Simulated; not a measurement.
A structure of MoSe2 on TaS2 (TaS2 trigonal-prismatic (1H); MoSe2 trigonal-prismatic (1H); facing atoms over hollows or bridges; layers strained to one cell) off equilibrium:

```
CELL_PARAMETERS angstrom
      3.31285     0.00000     0.00000
     -1.65642     2.86901     0.00000
      0.00000     0.00000    27.58000
ATOMIC_POSITIONS crystal
  S  0.66667 0.33333 0.32632
  Ta 0.33333 0.66667 0.38325
  S  0.66667 0.33333 0.44017
  Se 0.00000 0.00000 0.55257
  Mo 0.33333 0.66667 0.61313
  Se 0.00000 0.00000 0.67368
```

All values below come from PBE+D3(BJ) (plane waves to 420 eV, PAW). No spin–orbit coupling; the runs are not spin-polarised. Its k-point mesh 15×15×1, Fermi–Dirac width 0.05 eV. A dipole correction is on.

Problem. What forces act on the atoms (eV/Å, in the order given)?

Solution. 
```json
[
 {"atom": "S1", "Fx": "0.000", "Fy": "0.000", "Fz": "0.031"},
 {"atom": "Ta2", "Fx": "0.000", "Fy": "0.000", "Fz": "0.131"},
 {"atom": "S3", "Fx": "0.000", "Fy": "0.000", "Fz": "-0.069"},
 {"atom": "Se4", "Fx": "0.000", "Fy": "0.000", "Fz": "0.069"},
 {"atom": "Mo5", "Fx": "0.000", "Fy": "0.000", "Fz": "-0.083"},
 {"atom": "Se6", "Fx": "0.000", "Fy": "0.000", "Fz": "-0.079"}
]
```
